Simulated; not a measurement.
Crystal: Li3N (P6/mmm, 4 atoms a cell, 10.9 Å³ an atom); planes in its conventional cell.

Calculation: r2SCAN (plane waves, PAW).

The gap is the functional's own. No spin-orbit coupling. Mid-gap values are interpolated on the energy grid.

```json
[
 {"plane": "(001)", "area of the cell (Å²)": "11.3", "mid-gap κ (1/Å)": "0.23", "largest κ in the gap (1/Å)": "0.27"},
 {"plane": "(100)", "area of the cell (Å²)": "13.9", "mid-gap κ (1/Å)": "?", "largest κ in the gap (1/Å)": "?"},
 {"plane": "(110)", "area of the cell (Å²)": "24.1", "mid-gap κ (1/Å)": "?", "largest κ in the gap (1/Å)": "?"},
 {"plane": "(111)", "area of the cell (Å²)": "26.6", "mid-gap κ (1/Å)": "?", "largest κ in the gap (1/Å)": "?"}
]
```

Problem. The slowest decay depends on the direction. Supply the withheld values.

Solution. 
- (100), mid-gap κ (1/Å): 0.19
- (100), largest κ in the gap (1/Å): 0.19
- (110), mid-gap κ (1/Å): 0.19
- (110), largest κ in the gap (1/Å): 0.19
- (111), mid-gap κ (1/Å): 0.20
- (111), largest κ in the gap (1/Å): 0.20
